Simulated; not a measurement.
Consider O vacancy in theta Al2O3, charge state +2. Level of theory: PBE, PAW (plane waves to 420 eV).

120-site cell at the relaxed PBE lattice, the Γ point alone, smearing 0.01 eV, spin-restricted, no finite-size correction. No zero-point or tunnelling terms. The host's phase is taken as given; its stability against other phases was not computed. The charge state is imposed; whether it is stable for some Fermi level was not computed. Forms of the defect that were not tried may lie lower.

Barriers: single points on a 2×2×2 k-point mesh shifted by half a step at the bands' geometries (they differ from the bands' own by up to 0.05 eV, and are uncertain by about as much).

The step: a nearby O atom hops onto the vacant site (strongly reconstructed ends); the atom moves 2.89 Å along (0.00, -0.98, 0.00) of the unit cell; at the start one Al stands off the lattice site; at the end one Al stands off the lattice site; the moving atom starts with neighbours Al at 1.78, Al at 1.85, Al at 1.88 Å and ends with Al at 1.78, Al at 1.85, Al at 1.88 Å.

Task: Give the migration barrier of this step at the level PBE, PAW.

Result: 1.93 eV, the same both ways. At the saddle the moving atom has neighbours Al at 1.78, Al at 1.79 Å. The saddle point's order was not checked.
